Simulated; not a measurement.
## KZnF3: energy against strain

KZnF3 (cubic perovskite, Pm-3m, 14.063 Å³/atom at rest) under an equal strain ε in the (111) plane with the normal axis free, as in a coherent film. PBE in a plane-wave DFT program (PAW, default set), 420 eV, 8×8×8 Γ-centred mesh, Fermi-Dirac smearing 0.05 eV; ions are relaxed within the symmetry of each cell.

Here s stands for strain and y for E less E0.

| strain (%) | E less E0 (meV/atom) |
|---|---|
| -1.00 | 1.10 |
| -0.50 | 0.28 |
| 0.00 | 0.00 |
| 0.50 | 0.27 |
| 1.00 | 1.04 |
| 2.50 | ? |

The 5 complete rows are fitted with a parabola, y against s. Least squares gives y = 0.005 - 0.0260·s + 1.0657·s². Residuals (row less fit): 0.003, -0.004, -0.005, 0.012, -0.005; standard error 0.010 (degrees of freedom: 2). Twice the quadratic coefficient over the volume, 2 × 1.0657 meV × 10⁴ × 0.1602 / 14.063 Å³, is twice the biaxial elastic modulus of this plane = 243 ± 3 GPa.

Task: What does the fit predict for y at s = 2.50, and how far is the calculated value from it?

Result: y = 0.005 - 0.0260 × 2.5 + 1.0657 × 2.5² = 6.601 meV/atom. The calculation gives 6.29 meV/atom, 0.311 meV/atom below the prediction (4.9 % of the range of y in the table). The row lies outside the fitted rows, so this is an extrapolation. From the scatter of the fitted rows alone, a prediction at this place has a standard error of 0.066 meV/atom, so the miss is 4.7 times that.

One order more, fitted to all 11 runs of the series, follows each within 0.01, so the miss is the next term of a smooth law. The primitive cell can neither tilt nor turn polar against its symmetry, as such crystals can under strain. Rows are the converged runs of the series near zero and its far end; series whose fitted rows scatter by over a few per cent of the range, as at a crossing or softening among them, aren't shown in this form. Most that stay on the fit to the last digits aren't either.
